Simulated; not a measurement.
Band offset of GaP/AlAs (10-10) on AlAs by the potential line-up, from a (10-10) superlattice of 4 layers of GaP and 4 of AlAs (both in the wurtzite type), in-plane lattice that of AlAs; the cell holds Ga8P8Al8As8 (GaP and AlAs held in this type, which need not be the stable form). Offsets are the edge of AlAs less that of GaP.

Levels used, each named beside its values: PBE (plane waves to 420 eV, PAW); HSE06 (plane waves to 420 eV, PAW). Geometries and values that name no level are of the first. Spin–orbit coupling is left out; PBE gaps are too small against experiment. Its k-point mesh 6×4×1, Fermi–Dirac width 0.01 eV. HSE06 ran on meshes of its own (5×3×3); its edges and gaps are taken over the mesh and over extra points off it, mostly where PBE has its edges.

| quantity (eV) | GaP | AlAs |
|---|---|---|
| valence edge over the bulk's mean potential (HSE06) | 2.719 | 0.722 |
| conduction edge over the same (HSE06) | 4.384 | 3.089 |

In the superlattice the mean electrostatic potential energy in AlAs lies +1.777 eV against that in GaP (PBE).

Work out the offsets and the type of alignment.

Valence: 0.722 − (2.719) + (+1.777) = -0.22 eV. Conduction: 3.089 − (4.384) + (+1.777) = +0.48 eV. The junction is type I (straddling).
